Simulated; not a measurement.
Results of revPBE (PAW) for NiAs-type CoSb.

Settings: plane-wave cutoff 520 eV, 18×18×12 k mesh (along the axes of the cell as run), Fermi–Dirac smearing 0.05 eV, no spin polarisation, scalar-relativistic PAW data made under PBE.

Energies at three volumes about the minimum:

```csv
V (Å³/atom),E − E_lowest (meV/atom)
16.871,2.82
17.216,0.00
17.560,2.58
```

Task: Fit a parabola by hand: where is the minimum, and what is the bulk modulus?

Result: Slopes: (0.00 − 2.82)/(17.216 − 16.871) = -8.174 and (2.58 − 0.00)/(17.560 − 17.216) = 7.500 meV/Å³. Curvature E″ = 2 × (7.500 − (-8.174))/(17.560 − 16.871) = 45.498 meV/Å⁶. From the middle of the first interval, the slope vanishes at V0 = 17.0435 − (-8.174)/45.498 = 17.223 Å³/atom. B = V0 E″ = 17.223 × 45.498 meV/Å³ × 0.1602 GPa per meV/Å³ = 126 GPa. The full Birch–Murnaghan fit to all volumes gives V0 = 17.216 Å³/atom and B0 = 126 GPa.

Shape and atoms are relaxed at each volume.

Note: the bulk modulus comes from volumes at which shape and atoms were relaxed.
